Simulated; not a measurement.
Results of r²SCAN0 (PAW) for antifluorite K₂Te.

Numerical settings: plane-wave cutoff 520 eV, 6×6×6 k mesh, Fermi–Dirac smearing 0.01 eV, scalar-relativistic PAW data made under PBE.

The cell is scaled about its equilibrium volume:

```json
[
 {"V (Å³/atom)": "43.096", "P (GPa)": "0.83", "direct gap at Γ (eV)": "3.999", "smallest gap on the k mesh (eV)": "3.932"},
 {"V (Å³/atom)": "44.379", "P (GPa)": "0.33", "direct gap at Γ (eV)": "3.908", "smallest gap on the k mesh (eV)": "3.853"},
 {"V (Å³/atom)": "45.364", "P (GPa)": "-0.01", "direct gap at Γ (eV)": "3.841", "smallest gap on the k mesh (eV)": "3.794"},
 {"V (Å³/atom)": "46.498", "P (GPa)": "-0.35", "direct gap at Γ (eV)": "3.769", "smallest gap on the k mesh (eV)": "3.730"},
 {"V (Å³/atom)": "47.632", "P (GPa)": "-0.65", "direct gap at Γ (eV)": "3.699", "smallest gap on the k mesh (eV)": "3.668"}
]
```

A straight line through the gaps at Γ against ln V gives a volume deformation potential dE_g(Γ)/d ln V of -3.0 eV: the gap at Γ widens under compression.

Note: the relaxation could not lower the start's symmetry, so the cell can be a saddle point above a distorted one.

Spin–orbit coupling is not included; with these elements it can move the gap by several tenths of an eV or more.

The program is a code for electronic structure.
